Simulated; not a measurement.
```
CELL_PARAMETERS angstrom
      3.15936     0.00000     0.00000
     -1.57968     2.73608     0.00000
      0.00000     0.00000    24.49000
ATOMIC_POSITIONS crystal
  S  0.66667 0.33333 0.37201
  W  0.33333 0.66667 0.43639
  S  0.66667 0.33333 0.50069
  Al 0.33333 0.66667 0.62499
  N  0.00000 0.00000 0.62574
```

Values marked by level come from PBE+D3(BJ) (plane waves to 420 eV, PAW); PBE+D3(BJ) with spin-orbit coupling (plane waves to 420 eV, PAW); HSE06 (plane waves to 420 eV, PAW). Geometries and values that name no level are of the first. Values not marked SOC have no spin–orbit coupling. Its k-point mesh 12×12×1, Fermi–Dirac width 0.01 eV. HSE06 ran on meshes of its own (9×9×1); its edges and gaps are taken over the mesh and over extra points off it, mostly where PBE has its edges. A dipole correction is on.

### Question
Name the layers and their stacking, and give its binding, gap and band alignment.

### Answer
AlN-ML (1×1) on WS2 (1×1), started at antiparallel, shifted by (2/3,1/3) (WS2 trigonal-prismatic (1H); facing atoms over hollows or bridges; AlN-ML a predicted or substrate-bound sheet, here free; layers strained to one cell).
The step of the vacuum level across the stack (top less bottom) is -0.16 eV and the in-plane strain of AlN-ML against the same sheet relaxed alone is +1.2 %. The interaction energy of the frozen layers is -27.5 meV/Å², the interaction energy without the D3 term at this geometry comes out as +3.4 meV/Å² and the PBE gap over the mesh and listed points off it comes out as 1.73 eV, direct. The valence and conduction edges under the vacuum level of the lower face comes out as 5.51 and 3.78 eV and the HSE06 gap at the same geometry is 2.29 eV. The PBE+SOC gap at the same geometry comes out as 1.56 eV, the valence and conduction offsets, upper less lower, from the shift of the potential inside the sheets is +0.10 and +0.99 eV and the pair of offsets from the separate layers' vacuum levels comes out as +0.44 and +1.33 eV. By these PBE offsets without spin–orbit coupling the alignment is type II (staggered), but only narrowly: the valence offset inside the stack is +0.10 eV, and spin–orbit coupling, which raises the valence edge of WS2, narrows the gap by more than that and may turn the alignment into type I.
